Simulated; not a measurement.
**Pressure series in Be2C**

Start from Be₂C (space group Fm-3m, No. 225).

```
Be2C
1.0
    0.00000     2.15536     2.15536
    2.15536     0.00000     2.15536
    2.15536     2.15536     0.00000
Be C
2 1
Direct
  0.75000   0.75000   0.75000
  0.25000   0.25000   0.25000
  0.00000   0.00000   0.00000
```

Cell and atoms are relaxed at each pressure.

Levels (PAW): PBEsol (420 eV, no spin-orbit coupling); HSE06 (420 eV, scalar-relativistic without spin-orbit coupling).

Band gaps by level, all at the geometries relaxed with PBEsol:

| case | PBEsol | HSE06 |
|---|---|---|
| base | 1.08 eV | 1.92 eV |
| pressure −2 GPa | 1.07 eV | 1.91 eV |
| pressure 0.3 GPa | 1.08 eV | 1.92 eV |
| pressure 0.7 GPa | 1.08 eV | 1.92 eV |
| pressure 1.5 GPa | 1.08 eV | 1.92 eV |
| pressure 5 GPa | 1.09 eV | 1.93 eV |
| pressure 7.5 GPa | 1.09 eV | 1.94 eV |
| pressure 10 GPa | 1.10 eV | 1.95 eV |

Single points use the geometry relaxed with PBEsol. The hybrid gap comes from the SCF mesh plus the semilocal run's edge points and a few special points and is an upper bound. Load acts through the strain it causes; cell and atoms are relaxed under it. No phonon test of stability was made. No other phases were tried under pressure.
